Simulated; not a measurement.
Consider FeAs2 (space group Pnnm, No. 58; a = 5.2436 Å, b = 5.9061 Å, c = 2.8408 Å; non-magnetic).

Calculations: PBEsol (plane waves to 420 eV, PAW, no SOC).

One change was made to it. Results:

```tsv
quantity	base	after
band gap	0.25 eV	0.25 eV
shortest interatomic distance	2.327 Å	2.313 Å
```

Problem. Name the change that was made.
A) pressure 10 GPa
B) pressure 7.5 GPa
C) pressure −1 GPa
D) pressure −2 GPa
E) pressure 3 GPa

Solution. E, pressure 3 GPa. For comparison, the shortest interatomic distance in the other runs: pressure −2 GPa gives 2.337 Å; pressure −1 GPa gives 2.332 Å; pressure 7.5 GPa gives 2.293 Å; pressure 10 GPa gives 2.284 Å.

Load acts through the strain it causes; cell and atoms are relaxed under it. Stability against distortions was not tested. No other phases were tried under pressure. Starting moments died away, wholly or in part, for the base; another magnetic solution may exist. The final runs are not spin-polarised. A zero or small gap of FeAs2 can be the functional's error rather than a property of the material.

The program is a first-principles code.
